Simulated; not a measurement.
A set of cells, compared by their size of the site moment on metal.

Cell A: NiO (distorted rock salt, R-3m), 16 atoms in the cell, the relaxed perfect crystal repeated, atoms not moved again; moments up on 4 and down on 4 atoms, k-point mesh 6×6×6 on the run's own vectors.

Cell B: a supercell of 16 sites of NiO (distorted rock salt, R-3m) with one empty Ni site amid 6 O; moments up on 3 and down on 3 atoms, k-point mesh 6×6×6.
```xyz
15
Lattice="5.9171 -0.0150 -0.0106 2.9456 5.1319 -0.0106 2.9456 1.7007 4.8419" Properties=species:S:1:pos:R:3 pbc="T T T"
O      5.9084     1.8558     1.3122
Ni     1.4728     0.8503     2.4210
O      7.2470     2.6286     3.5085
Ni     1.4728     2.5659    -0.0053
O      7.2470     4.1841     1.3087
Ni     2.9456     3.4163     2.4157
O      8.8567     5.1134     3.6157
Ni     2.9586    -0.0075    -0.0053
O      2.9517     1.7042     1.2050
Ni     4.4314     0.8428     2.4157
O      4.5614     2.6335     3.5120
Ni     4.4314     2.5585    -0.0106
O      4.5614     4.1890     1.3122
Ni     5.9042     3.4088     2.4104
O      5.8999     4.9618     3.5085
```
Directions of the spins with PBE, in the order of the atoms (0 for none): 0 - 0 - 0 + 0 - 0 + 0 + 0 0 0.

All numbers come from an electronic-structure code, plane waves with PAW, its PAW set soft_1, cutoff 420 eV, 500 eV for r2SCAN. The structures are at rest with PBE, within the held lattices; other levels are single points on them. HSE06 runs on coarser k-point meshes. Neutral cells; Fermi-Dirac smearing of at most 0.05 eV in the solids, energies taken to zero width. The lattices are those relaxed with PBE, so at other levels the solids can be strained, which adds to the spread. Cells are local rest points, mostly with their start's symmetry. No Hubbard U is applied. No search over spin orders was made beyond those shown. No correction for cell size. A dispersion term ran beside these levels; it doesn't touch the electrons. Spin density integrated in a sphere around each atom; mean over the atoms, with the range where they differ.

**Question.** What does PBE give for the size of the site moment on metal of each cell (μB)?

**Answer.** 
| cell | PBE |
|---|---|
| A | 1.37 |
| B | 1.18 (0.00 to 1.38) |

With PBE the value of A exceeds that of B by 0.19 μB.

**Question.** And at the other levels?

**Answer.** 
```json
[
 {"system": "A", "r2SCAN": "1.58", "HSE06": "1.68"},
 {"system": "B", "r2SCAN": "1.36 (0.00 to 1.59)", "HSE06": "1.45 (0.00 to 1.69)"}
]
```

With r2SCAN the value of A exceeds that of B by 0.22 μB. With HSE06 the value of A exceeds that of B by 0.23 μB.
